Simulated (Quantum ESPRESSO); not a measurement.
**A worked fit of the energy against the vacuum, with one run withheld: a (001) slab of As (cut from a parent of space group no. 166; 6 atoms in the cell)**

```
CELL_PARAMETERS angstrom
      3.77880     0.00000     0.00000
     -1.88940     3.27254     0.00000
      0.00000     0.00000    38.34793
ATOMIC_POSITIONS crystal
  As 0.00000 0.00000 0.42452
  As 0.66667 0.33333 0.39115
  As 0.66667 0.33333 0.51668
  As 0.33333 0.66667 0.48332
  As 0.33333 0.66667 0.60884
  As 0.00000 0.00000 0.57548
```

Method: PBE, GBRV 1.5 ultrasoft (PBE) pseudopotentials (plane waves; Quantum ESPRESSO).

Base settings: ecutwfc = 40 Ry; ecutrho = 200 Ry; occupations = smearing; smearing = fd; degauss = 0.0073499 Ry; mixing_mode = local-TF; potentials = {As: as_pbe_v1.uspp.F.UPF}; K_POINTS = automatic 5 5 1 0 0 0; conv_thr = 1e-10 Ry; mixing_beta = 0.3.

The last step of the ladder, which sets the zero, is vacuum between outermost atoms (Å) = 30.0.

The starting cell has typed, rounded lattice constants, without a prior relaxation at this level. The slab is cut from that crystal, and its faces are unrelaxed. Its lattice was rescaled by up to half a per cent. Spin polarisation is off, though cut faces can carry moments; the slab shows no gap. Without a gap this mesh is coarse (it stands for a supercell whose shortest in-plane vector is 19 Å).

The differences are negative here: closer images bind.

An empirical form: the interaction of two facing surfaces decays exponentially with the gap, by the tails of the wave functions or, on ionic faces, by the in-plane pattern of charges: ln|ΔF| = a + b·d. One k-point is taken across the vacuum.

| vacuum (Å) | size of F less the last step's (meV/atom) | ln of it |
|---|---|---|
| 3.0 | 37.39 | 3.621 |
| 4.0 | 12.22 | 2.503 |
| 5.0 | ? | ? |
| 6.0 | 0.92 | -0.083 |
| 7.0 | 0.21 | -1.561 |

**Question.** Fit the line to the 4 rows given and predict the withheld one.

**Answer.** Means: x̄ = 5.0000, ȳ = 1.1200. Σ(x − x̄)(y − ȳ) = -12.95 and Σ(x − x̄)² = 10.00, so b = -1.295 and a = ȳ − b·x̄ = 7.5950; the decay length is 0.77 Å. The largest residual of the fitted rows is 0.092. At x = 5.0 the line gives 1.120, that is 3.06 meV/atom. The run gave 3.45 meV/atom, a miss of 0.39 meV/atom (11 %). The table is a window of a longer ladder. The rows were chosen because the form fits them, the withheld one included, so this shows the method and is no test of the form.

Left out of this page: 3 runs of the series outside the window shown, repeating another row's setting, or not comparable.
